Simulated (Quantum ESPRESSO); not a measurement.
Output of a Quantum ESPRESSO run (abridged):

```
     Message from routine setup:
     using ibrav=0 with symmetry is DISCOURAGED, use correct ibrav instead
     G-vector sticks info
     --------------------
     sticks:   dense  smooth     PW     G-vecs:    dense   smooth      PW
     Sum        2159    2159    703                41855    41855    7815

     bravais-lattice index     =            0
     lattice parameter (alat)  =       9.8056  a.u.
     unit-cell volume          =     433.0695 (a.u.)^3
     number of atoms/cell      =            4
     number of atomic types    =            2
     number of electrons       =        51.00
     number of Kohn-Sham states=           31
     kinetic-energy cutoff     =      80.0000  Ry
     charge density cutoff     =     320.0000  Ry
     scf convergence threshold =      1.0E-09
     mixing beta               =       0.7000
     number of iterations used =            8  plain     mixing
     Exchange-correlation= PBESOL
                           (   1   4  10   8   0   0   0)

     crystal axes: (cart. coord. in units of alat)
               a(1) = (  -0.366428   0.366428   0.855255 )
               a(2) = (   0.366428  -0.366428   0.855255 )
               a(3) = (   0.366428   0.366428  -0.855255 )

     reciprocal axes: (cart. coord. in units 2 pi/alat)
               b(1) = (  0.000000  1.364524  0.584621 )
               b(2) = (  1.364524  0.000000  0.584621 )
               b(3) = (  1.364524  1.364524  0.000000 )

     ./Hf.upf
     Pseudo is Norm-conserving + core correction, Zval = 12.0
     Using radial grid of 1656 points,  8 beta functions with:

     ./Ga.upf
     Pseudo is Norm-conserving + core correction, Zval = 13.0
     Using radial grid of 1902 points,  6 beta functions with:

     atomic species   valence    mass     pseudopotential
     Hf               12.00   178.49000     Hf( 1.00)
     Ga               13.00    69.72300     Ga( 1.00)

     16 Sym. Ops., with inversion, found

   Cartesian axes

     site n.     atom                  positions (alat units)
         1        Hf     tau(   1) = (   0.0000000   0.0000000   0.0000000  )
         2        Ga     tau(   2) = (   0.0000000   0.0000000   0.8552547  )
         3        Ga     tau(   3) = (   0.0000000   0.3664283   0.4276274  )
         4        Ga     tau(   4) = (   0.3664283   0.0000000   0.4276274  )

   Crystallographic axes

     site n.     atom                  positions (cryst. coord.)
         1        Hf     tau(   1) = (  0.0000000  0.0000000  0.0000000  )
         2        Ga     tau(   2) = (  0.5000000  0.5000000  0.0000000  )
         3        Ga     tau(   3) = (  0.7500000  0.2500000  0.5000000  )
         4        Ga     tau(   4) = (  0.2500000  0.7500000  0.5000000  )

     number of k points=    59  Gaussian smearing, width (Ry)=  0.0147
                       cart. coord. in units 2pi/alat
        k(    1) = (   0.0000000   0.0000000   0.0000000), wk =   0.0039062
        k(    2) = (   0.1705655   0.1705655   0.0000000), wk =   0.0156250
        k(    3) = (   0.3411309   0.3411309   0.0000000), wk =   0.0156250
   [... 56 lines left out ...]

     Dense  grid:    41855 G-vectors     FFT dimensions: (  60,  60,  60)

     Initial potential from superposition of free atoms

     starting charge      50.9910, renormalised to      51.0000

     Self-consistent Calculation

     iteration #  1     ecut=    80.00 Ry     beta= 0.70
     Davidson diagonalization with overlap

---- Real-time Memory Report at c_bands before calling an iterative solver
           223 MiB given to the printing process from OS
           193 MiB allocation reported by mallinfo(arena+hblkhd)
------------------
     ethr =  1.00E-02,  avg # of iterations =  2.9

     Threshold (ethr) on eigenvalues was too large:
     Diagonalizing with lowered threshold

     Davidson diagonalization with overlap

---- Real-time Memory Report at c_bands before calling an iterative solver
           233 MiB given to the printing process from OS
           198 MiB allocation reported by mallinfo(arena+hblkhd)
------------------
     ethr =  1.23E-04,  avg # of iterations =  5.3

     total energy              =    -570.97879837 Ry
     estimated scf accuracy    <       0.06722034 Ry

     iteration #  2     ecut=    80.00 Ry     beta= 0.70
     Davidson diagonalization with overlap

---- Real-time Memory Report at c_bands before calling an iterative solver
           251 MiB given to the printing process from OS
           202 MiB allocation reported by mallinfo(arena+hblkhd)
------------------
     ethr =  1.32E-04,  avg # of iterations =  2.5

     total energy              =    -570.99178063 Ry
     estimated scf accuracy    <       0.01820390 Ry

     iteration #  3     ecut=    80.00 Ry     beta= 0.70
     Davidson diagonalization with overlap

---- Real-time Memory Report at c_bands before calling an iterative solver
           253 MiB given to the printing process from OS
           203 MiB allocation reported by mallinfo(arena+hblkhd)
------------------
     ethr =  3.57E-05,  avg # of iterations =  3.3

     total energy              =    -570.99632154 Ry
     estimated scf accuracy    <       0.00477750 Ry

   [... 5 blocks of this kind left out ...]

     iteration #  9     ecut=    80.00 Ry     beta= 0.70
     Davidson diagonalization with overlap

---- Real-time Memory Report at c_bands before calling an iterative solver
           260 MiB given to the printing process from OS
           211 MiB allocation reported by mallinfo(arena+hblkhd)
------------------
     ethr =  3.02E-11,  avg # of iterations =  3.5

     total energy              =    -570.99742979 Ry
     estimated scf accuracy    <          1.1E-09 Ry

     iteration # 10     ecut=    80.00 Ry     beta= 0.70
     Davidson diagonalization with overlap

---- Real-time Memory Report at c_bands before calling an iterative solver
           261 MiB given to the printing process from OS
           212 MiB allocation reported by mallinfo(arena+hblkhd)
------------------
     ethr =  2.07E-12,  avg # of iterations =  2.5

     End of self-consistent calculation

          k = 0.0000 0.0000 0.0000 (  5191 PWs)   bands (ev):

   -46.6887 -15.4103 -15.4103 -15.3683  -0.0869   0.0464   0.0679   0.1965
     0.2043   0.2043   0.2291   0.2371   0.2371   0.2990   0.4302   0.4468
     0.4468   0.4809   0.6353   3.3821  10.2623  11.7922  13.2695  13.3989
    13.3989  15.0348  17.1255  17.1255  17.2039  18.9580  20.0731

     occupation numbers
     1.0000   1.0000   1.0000   1.0000   1.0000   1.0000   1.0000   1.0000
     1.0000   1.0000   1.0000   1.0000   1.0000   1.0000   1.0000   1.0000
     1.0000   1.0000   1.0000   1.0000   1.0000   1.0000   1.0000   1.0000
     1.0000   0.1686   0.0000   0.0000   0.0000   0.0000   0.0000

          k = 0.1706 0.1706 0.0000 (  5209 PWs)   bands (ev):

   -46.6882 -15.4253 -15.4212 -15.3664  -0.0475   0.0819   0.1022   0.1795
     0.2138   0.2197   0.2312   0.2356   0.2665   0.3143   0.4070   0.4175
     0.4478   0.4578   0.5842   3.7556  10.5539  11.5189  11.8894  12.9629
    13.5882  14.5281  17.0766  17.7668  18.4179  18.4620  19.6301

     occupation numbers
     1.0000   1.0000   1.0000   1.0000   1.0000   1.0000   1.0000   1.0000
     1.0000   1.0000   1.0000   1.0000   1.0000   1.0000   1.0000   1.0000
     1.0000   1.0000   1.0000   1.0000   1.0000   1.0000   1.0000   1.0000
     1.0000   0.9956   0.0000   0.0000   0.0000   0.0000   0.0000

   [... 57 blocks of this kind left out ...]

     the Fermi energy is    14.8991 ev

!    total energy              =    -570.99742980 Ry
     estimated scf accuracy    <          3.1E-10 Ry
     smearing contrib. (-TS)   =      -0.00162788 Ry
     internal energy E=F+TS    =    -570.99580191 Ry

     The total energy is F=E-TS. E is the sum of the following terms:
     one-electron contribution =    -144.70902521 Ry
     hartree contribution      =     120.58899682 Ry
     xc contribution           =    -152.90813162 Ry
     ewald contribution        =    -393.96764190 Ry

     convergence has been achieved in  10 iterations

     Forces acting on atoms (cartesian axes, Ry/au):

     atom    1 type  1   force =     0.00000000    0.00000000    0.00000000
   [... zero for the other atoms too ...]

     Total force =     0.000000     Total SCF correction =     0.000000

          total   stress  (Ry/bohr**3)                   (kbar)     P=       41.61
   0.00031370  -0.00000000   0.00000000           46.15       -0.00        0.00
  -0.00000000   0.00031370  -0.00000000           -0.00       46.15       -0.00
   0.00000000  -0.00000000   0.00022118            0.00       -0.00       32.54

   JOB DONE.
```

Q: Write an input that gives this output.

A: Other spellings and defaults could give the same log, and not every line can be read from it. The input that was run (DFT, PBEsol, plane waves, PseudoDojo standard norm-conserving (PBESOL) pseudopotentials):

```fortran
&CONTROL
   calculation = 'scf'
   prefix = 'HfGa3'
   outdir = './tmp/'
   pseudo_dir = './'
   verbosity = 'high'
   tprnfor = .true.
   tstress = .true.
/
&SYSTEM
   ibrav = 0
   nat = 4
   ntyp = 2
   ecutwfc = 80
   occupations = 'smearing'
   smearing = 'gaussian'
   degauss = 0.0147
/
&ELECTRONS
   conv_thr = 1.0d-9
/
ATOMIC_SPECIES
Hf   178.4900  Hf.upf
Ga    69.7230  Ga.upf
ATOMIC_POSITIONS {crystal}
Hf    0.00000000    0.00000000    0.00000000
Ga    0.50000000    0.50000000    0.00000000
Ga    0.75000000    0.25000000    0.50000000
Ga    0.25000000    0.75000000    0.50000000
K_POINTS {automatic}
8 8 8  0 0 0
CELL_PARAMETERS {bohr}
  -3.59305344     3.59305344     8.38629652
   3.59305344    -3.59305344     8.38629652
   3.59305344     3.59305344    -8.38629652
```

The starting cell comes from a database of computed structures (which also holds hypothetical and non-ambient phases and stackings), without a prior relaxation at this level. Its lattice was rescaled by a random factor within 2.5 % of one. With a pressure of about 4 GPa the cell is away from its equilibrium volume at this level.
